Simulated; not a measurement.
Step 1 of the relaxation of Mo vacancy + Rh on the Mo site in bcc Mo, charge 0: positions (Å) and forces (eV/Å). Calculation: PBE, PAW (plane waves to 420 eV). 4×4×4 shifted k-points, no spin polarisation. The relaxation began from host sites. No random moves were made, so the site's symmetry is held.

```
53
Lattice="9.4825 0.0000 0.0000 0.0000 9.4825 0.0000 0.0000 0.0000 9.4825" Properties=species:S:1:pos:R:3:forces:R:3 pbc="T T T"
Rh     1.5804     1.5804     1.5804   -0.1653   -0.1653   -0.1653
Mo     0.0000     0.0000     3.1608   -0.2737   -0.2737   -0.1677
Mo     1.5804     1.5804     4.7412    0.0412    0.0412   -0.2819
Mo     0.0000     0.0000     6.3216   -0.0210   -0.0210    0.3555
Mo     1.5804     1.5804     7.9020   -0.1226   -0.1226    0.4543
Mo     0.0000     3.1608     0.0000   -0.2737   -0.1677   -0.2737
Mo     1.5804     4.7412     1.5804    0.0412   -0.2819    0.0412
Mo     0.0000     3.1608     3.1608   -0.3313    0.1406    0.1406
Mo     1.5804     4.7412     4.7412   -0.1341   -0.0690   -0.0690
Mo     0.0000     3.1608     6.3216    0.0049   -0.0602    0.0442
Mo     1.5804     4.7412     7.9020   -0.0121   -0.0967    0.1053
Mo     0.0000     6.3216     0.0000   -0.0210    0.3555   -0.0210
Mo     1.5804     7.9020     1.5804   -0.1226    0.4543   -0.1226
Mo     0.0000     6.3216     3.1608    0.0049    0.0442   -0.0602
Mo     1.5804     7.9020     4.7412   -0.0121    0.1053   -0.0967
Mo     0.0000     6.3216     6.3216    0.0121    0.0310    0.0310
Mo     1.5804     7.9020     7.9020   -0.0015    0.2025    0.2025
Mo     3.1608     0.0000     0.0000   -0.1677   -0.2737   -0.2737
Mo     4.7412     1.5804     1.5804   -0.2819    0.0412    0.0412
Mo     3.1608     0.0000     3.1608    0.1406   -0.3313    0.1406
Mo     4.7412     1.5804     4.7412   -0.0690   -0.1341   -0.0690
Mo     3.1608     0.0000     6.3216   -0.0602    0.0049    0.0442
Mo     4.7412     1.5804     7.9020   -0.0967   -0.0121    0.1053
Mo     3.1608     3.1608     0.0000    0.1406    0.1406   -0.3313
Mo     4.7412     4.7412     1.5804   -0.0690   -0.0690   -0.1341
Mo     3.1608     3.1608     3.1608    0.1088    0.1088    0.1088
Mo     4.7412     4.7412     4.7412    0.0614    0.0614    0.0614
Mo     3.1608     3.1608     6.3216   -0.0786   -0.0786    0.0933
Mo     4.7412     4.7412     7.9020    0.0793    0.0793    0.0762
Mo     3.1608     6.3216     0.0000   -0.0602    0.0442    0.0049
Mo     4.7412     7.9020     1.5804   -0.0967    0.1053   -0.0121
Mo     3.1608     6.3216     3.1608   -0.0786    0.0933   -0.0786
Mo     4.7412     7.9020     4.7412    0.0793    0.0762    0.0793
Mo     3.1608     6.3216     6.3216   -0.0861    0.0417    0.0417
Mo     4.7412     7.9020     7.9020   -0.0040   -0.0142   -0.0142
Mo     6.3216     0.0000     0.0000    0.3555   -0.0210   -0.0210
Mo     7.9020     1.5804     1.5804    0.4543   -0.1226   -0.1226
Mo     6.3216     0.0000     3.1608    0.0442    0.0049   -0.0602
Mo     7.9020     1.5804     4.7412    0.1053   -0.0121   -0.0967
Mo     6.3216     0.0000     6.3216    0.0310    0.0121    0.0310
Mo     7.9020     1.5804     7.9020    0.2025   -0.0015    0.2025
Mo     6.3216     3.1608     0.0000    0.0442   -0.0602    0.0049
Mo     7.9020     4.7412     1.5804    0.1053   -0.0967   -0.0121
Mo     6.3216     3.1608     3.1608    0.0933   -0.0786   -0.0786
Mo     7.9020     4.7412     4.7412    0.0762    0.0793    0.0793
Mo     6.3216     3.1608     6.3216    0.0417   -0.0861    0.0417
Mo     7.9020     4.7412     7.9020   -0.0142   -0.0040   -0.0142
Mo     6.3216     6.3216     0.0000    0.0310    0.0310    0.0121
Mo     7.9020     7.9020     1.5804    0.2025    0.2025   -0.0015
Mo     6.3216     6.3216     3.1608    0.0417    0.0417   -0.0861
Mo     7.9020     7.9020     4.7412   -0.0142   -0.0142   -0.0040
Mo     6.3216     6.3216     6.3216    0.0415    0.0415    0.0415
Mo     7.9020     7.9020     7.9020    0.0833    0.0833    0.0833
```

The cell's energy here lies 0.12 eV above the relaxed end, reached after 5 steps.
